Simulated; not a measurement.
Starting geometry of a relaxation of a model of amorphous IGZO (In6Ga12Zn6O33), as a machine-learned potential (CHGNet) left it. It is a model cell: composition and starting density were chosen by hand, and all elements were melted together.

```yaml
crystal:
  lattice:
    - [8.85721, 0.00000, 0.00000]
    - [0.00000, 8.85721, 0.00000]
    - [0.00000, 0.00000, 8.85721]
  atoms:
    - { symbol: In, position: [0.63188, 0.38321, 0.11412] }
    - { symbol: In, position: [0.17522, 0.41130, 0.89853] }
    - { symbol: In, position: [0.42114, 0.91811, 0.44121] }
    - { symbol: In, position: [0.75788, 0.05339, 0.35350] }
    - { symbol: In, position: [0.02554, 0.97759, 0.72473] }
    - { symbol: In, position: [0.07728, 0.79428, 0.40063] }
    - { symbol: Ga, position: [0.13484, 0.15152, 0.37705] }
    - { symbol: Ga, position: [0.55823, 0.53931, 0.80356] }
    - { symbol: Ga, position: [0.92262, 0.62476, 0.71793] }
    - { symbol: Ga, position: [0.82567, 0.02841, 0.00115] }
    - { symbol: Ga, position: [0.64518, 0.89169, 0.71099] }
    - { symbol: Ga, position: [0.49600, 0.24901, 0.44332] }
    - { symbol: Ga, position: [0.47166, 0.14065, 0.83620] }
    - { symbol: Ga, position: [0.35780, 0.56960, 0.26226] }
    - { symbol: Ga, position: [0.20054, 0.42972, 0.55469] }
    - { symbol: Ga, position: [0.16542, 0.73946, 0.02817] }
    - { symbol: Ga, position: [0.97271, 0.34546, 0.17916] }
    - { symbol: Ga, position: [0.21401, 0.05117, 0.06181] }
    - { symbol: Zn, position: [0.84083, 0.43815, 0.46795] }
    - { symbol: Zn, position: [0.84213, 0.65877, 0.08512] }
    - { symbol: Zn, position: [0.29460, 0.71230, 0.71659] }
    - { symbol: Zn, position: [0.76590, 0.28629, 0.72969] }
    - { symbol: Zn, position: [0.54224, 0.82448, 0.07314] }
    - { symbol: Zn, position: [0.70035, 0.69307, 0.37684] }
    - { symbol: O, position: [0.34806, 0.48111, 0.72946] }
    - { symbol: O, position: [0.27757, 0.18127, 0.89614] }
    - { symbol: O, position: [0.70284, 0.26125, 0.50413] }
    - { symbol: O, position: [0.03249, 0.71882, 0.18368] }
    - { symbol: O, position: [0.48796, 0.73507, 0.28521] }
    - { symbol: O, position: [0.74382, 0.50361, 0.70155] }
    - { symbol: O, position: [0.61253, 0.99340, 0.91336] }
    - { symbol: O, position: [0.14625, 0.21755, 0.16796] }
    - { symbol: O, position: [0.23851, 0.59755, 0.43423] }
    - { symbol: O, position: [0.47262, 0.39735, 0.28857] }
    - { symbol: O, position: [0.28832, 0.24410, 0.50093] }
    - { symbol: O, position: [0.80609, 0.20125, 0.14951] }
    - { symbol: O, position: [0.22570, 0.96842, 0.30061] }
    - { symbol: O, position: [0.66701, 0.87426, 0.49365] }
    - { symbol: O, position: [0.97356, 0.02777, 0.46768] }
    - { symbol: O, position: [0.76037, 0.88657, 0.15343] }
    - { symbol: O, position: [0.52335, 0.09025, 0.30850] }
    - { symbol: O, position: [0.04015, 0.42270, 0.68959] }
    - { symbol: O, position: [0.91183, 0.65751, 0.50381] }
    - { symbol: O, position: [0.21012, 0.88138, 0.60068] }
    - { symbol: O, position: [0.62636, 0.60590, 0.00063] }
    - { symbol: O, position: [0.32812, 0.87771, 0.01312] }
    - { symbol: O, position: [0.87955, 0.13704, 0.82087] }
    - { symbol: O, position: [0.57981, 0.32003, 0.88405] }
    - { symbol: O, position: [0.04024, 0.95775, 0.97820] }
    - { symbol: O, position: [0.77477, 0.51417, 0.26226] }
    - { symbol: O, position: [0.50931, 0.73164, 0.72508] }
    - { symbol: O, position: [0.28259, 0.55536, 0.06748] }
    - { symbol: O, position: [0.50249, 0.06330, 0.64358] }
    - { symbol: O, position: [0.02459, 0.34425, 0.38582] }
    - { symbol: O, position: [0.96116, 0.45603, 0.00697] }
    - { symbol: O, position: [0.10590, 0.67902, 0.83106] }
    - { symbol: O, position: [0.84077, 0.82196, 0.76759] }
```

Level of theory: PBE, scalar-relativistic without spin-orbit coupling (plane waves to 420 eV, PAW). Sampling: the zone centre alone; Fermi-Dirac width 0.02 eV; no spin polarisation. The cell may change its volume and shape.

Cut-offs for bonds: In-In 3.12 Å, In-Ga 2.90 Å, In-Zn 2.90 Å, In-O 2.66 Å, Ga-Ga 2.68 Å, Ga-Zn 2.68 Å, Ga-O 2.36 Å, Zn-Zn 2.68 Å, Zn-O 2.40 Å, O-O 1.58 Å. Two cations that share two anions don't count as bonded, nor two that share one unless they lie closer than In-In 3.04 Å, In-Ga 2.82 Å, In-Zn 2.82 Å, Ga-Ga 2.61 Å, Ga-Zn 2.61 Å, Zn-Zn 2.61 Å.

Question: What does the relaxation do?

Answer: The energy falls by 15 meV/atom in 16 steps, and the largest force component goes from 0.27 to 0.014 eV/Å. The calculation finished and met its thresholds. The volume changes by +4.3 %, to 724.7 Å³ (the energy change holds a step of up to some meV/atom where a fresh plane-wave basis is taken at the new cell). Stress components of up to 0.0 GPa stay. Mean coordination at one set of cut-offs (metal atoms count anions alone where O, N, F or Cl are present): In 5.67 to 5.50, Ga 4.67 to 4.50, Zn 4.50 to 4.17, O 3.55 to 3.39.

Question: How do the atoms move (Å, apart from the cell's own change and a common shift)?

Answer: 
```csv
atom,dx,dy,dz
O47,-0.54,-0.23,-0.28
O55,0.21,-0.47,-0.07
O37,0.09,-0.25,0.44
O44,-0.36,-0.16,0.32
O32,0.15,-0.34,0.17
Ga17,0.24,-0.28,-0.09
Zn20,-0.17,0.27,0.19
Ga12,0.02,0.11,-0.34
O49,-0.19,0.24,-0.12
In5,-0.31,-0.04,-0.03
Ga18,-0.04,0.06,-0.30
O34,0.07,-0.02,-0.27
In1,0.15,0.15,-0.14
Ga7,0.12,-0.19,0.10
In3,0.25,0.01,0.02
O56,-0.07,-0.15,0.18
O35,0.17,0.11,-0.08
O38,0.18,0.11,0.06
O31,-0.16,0.02,0.13
In6,0.06,-0.13,0.14
O57,-0.11,-0.10,0.13
Zn19,0.10,-0.06,-0.15
Zn23,-0.08,0.13,0.09
O27,-0.01,0.12,-0.13
O42,0.04,-0.01,-0.17
Zn21,-0.05,0.06,0.15
Zn24,0.08,0.02,0.15
Ga10,-0.15,0.08,-0.02
O46,-0.13,0.00,0.10
O53,-0.04,-0.14,0.08
In2,0.06,0.08,-0.13
O50,0.05,0.14,-0.03
Ga16,-0.03,-0.05,0.14
Ga15,-0.02,0.02,-0.14
Ga8,0.00,0.14,-0.04
O54,0.09,-0.07,-0.08
O25,0.00,0.13,0.05
O40,-0.04,0.13,0.00
O28,-0.06,0.12,0.02
O51,-0.02,0.05,-0.12
O45,0.00,0.12,-0.01
O29,0.10,-0.03,0.05
Ga11,-0.02,0.07,0.09
O33,0.09,-0.05,-0.05
Zn22,0.00,0.09,-0.06
O52,0.00,0.09,0.06
O43,0.03,-0.08,0.07
Ga14,0.10,-0.01,0.02
O41,0.03,-0.08,-0.05
O30,-0.01,0.01,0.10
In4,0.06,0.07,-0.01
O48,0.01,0.05,-0.06
O39,0.05,0.06,-0.03
O26,0.01,0.05,-0.04
Ga13,0.01,0.05,-0.02
Ga9,-0.03,0.00,0.03
O36,0.01,0.04,-0.02
```
